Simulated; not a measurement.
Base system: Ge (space group I4_1/amd, No. 141; a = 5.1169 Å, c = 2.8051 Å; a cell from a computed database, its experimental status unchecked; relaxed with 0.1 eV smearing). Axes: x, y, z lie along a, b, c of the conventional cell.

Structures relaxed with PBEsol (PAW, scalar-relativistic without spin-orbit coupling).

Base:

Simulated powder pattern, Co Kα, λ = 1.79026 Å (kinematic, ideal powder, no thermal factors, no anomalous dispersion; the 10 strongest lines at most, above 2 %, up to 2θ = 90°):

| 2θ (°) | I/Imax (%) | hkl |
|---|---|---|
| 40.96 | 100 | (200) |
| 42.68 | 89 | (101) |
| 59.31 | 34 | (220) |
| 60.64 | 64 | (211) |
| 75.79 | 17 | (301) |
| 86.39 | 25 | (112) |
| 88.81 | 12 | (400) |
| 89.96 | 23 | (321) |

Now apply this change: uniaxial stress, 2 GPa compression along z; all other stress components relax to zero.

Problem. How do the reflections move or split?

Solution. 
Simulated powder pattern, Co Kα, λ = 1.79026 Å (kinematic, ideal powder, no thermal factors, no anomalous dispersion; the 10 strongest lines at most, above 2 %, up to 2θ = 90°):

| 2θ (°) | I/Imax (%) | hkl |
|---|---|---|
| 40.78 | 100 | (200) |
| 43.23 | 85 | (101) |
| 59.04 | 34 | (220) |
| 60.93 | 63 | (211) |
| 75.93 | 17 | (301) |
| 87.95 | 24 | (112) |
| 88.34 | 12 | (400) |
| 89.98 | 23 | (321) |

The indices refer to the base's conventional cell; one index is shown for lines that coincide.

Load acts through the strain it causes; cell and atoms are relaxed under it. Beyond what the load breaks, stability against distortions was not tested. This is not the structure that Ge has at room temperature and ambient pressure.
